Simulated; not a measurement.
# Si on the 1x1 (110) surface of 3C silicon carbide (cut with top plane C + Si), one in a 2x2 cell, started at the site 'top Si'

Host crystal: 3C silicon carbide, with a band gap (PBE, scalar-relativistic without spin-orbit coupling).

All values below come from PBE (plane waves to 420 eV, PAW).

Slab: 49 atoms, 7.7 Å thick at the start under the adsorbate (thin: gaps and levels are the slab's own); k 3x3x1, smearing 0.01 eV, dipole-corrected; 24 atoms held, the rest relaxed; start symmetry kept, larger cells not searched; spin-polarised, ending with about 0.4 μB a cell, a value that depends on the mesh; orders that need a larger cell were not tried, no spin-orbit, no U, no dispersion correction. The slab shows no gap over 0.04 eV on its mesh. At the end it is bonded to 2 C + Si, with a second Si only slightly farther off. In PBE it is, or lies within 0.03 eV of, the lowest of the starts that converged.

- adsorption energy against bulk silicon, per atom (not a free atom) = 0.27 eV
- work function of the top face = 4.81 eV
- change of the step from the bottom to the top vacuum level, against the clean slab = -0.33 eV
- energy released by relaxation = 2.03 eV
- height of the binding atom over the mean of the host atoms within 0.3 Å of the top one = 1.283 Å
- nearest host atoms of the binding atom = C at 2.14 Å, C at 2.14 Å, Si at 2.54 Å, Si at 2.62 Å
- largest move of a host atom = 0.33 Å
- note = in the relaxation the adsorbate left its starting site by 2.0 Å
- cost = roughly 40 core-minutes

A negative adsorption energy means that the adsorbate is more stable on the surface than in its reference.
